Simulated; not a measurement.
SrO under load (space group I4/mmm), PBE, rigid bands. Condition of this run: biaxial stress in (001) of 3.6 GPa (compression positive) (the target of the relaxation). Band gap 3.24 eV, N_c = 2.27e19 cm⁻³ and N_v = 2.21e20 cm⁻³ at 300 K, conductivity masses along z (a = (0.00, 2.52, 2.58) Å; b = (2.52, 0.00, 2.58) Å; c = (2.52, 2.52, 0.00) Å) of 0.411 mₑ (electrons) and 4.83 mₑ (holes). Take k_BT = 0.02585 eV.

Task: A film of it is 2 nm thick, with its normal along the direction named. Estimate the confinement energies in an infinite well.

Result: ħ²π²/(2m t²) = 0.376 eV·nm²/(m/mₑ × t²) gives 229 meV for electrons and 19.5 meV for holes, so the gap would widen to about 3.49 eV. Finite barriers and nonparabolic bands lower this, and with several valleys or bands the heaviest mass along the normal sets the lowest level, not this average.

Task: What thermal injection velocity √(2k_BT/πm) limits a ballistic channel along the direction named?

Result: 8.39e6 cm/s for electrons and 2.45e6 cm/s for holes, a ratio of √(m_h/m_e) = 3.43, for dilute carriers.

Task: Find the intrinsic carrier density and the intrinsic Fermi level.

Result: n_i = √(N_c N_v) exp(−E_g/2k_BT) = 7.08e19 × exp(−62.66) = 4.3e-8 cm⁻³. The level lies (k_BT/2) ln(N_v/N_c) = 29 meV from mid-gap (positive towards the conduction band). Each 0.1 eV added to the gap lowers n_i by a factor of 6.9.

Rigid bands with the computed gap; masses take one relaxation time for all states. Spin-orbit coupling is left out; where it splits the top of the valence band, N_v and the p-type Seebeck coefficient come out somewhat high without it. Geometry: cell and atoms relaxed with PBEsol.
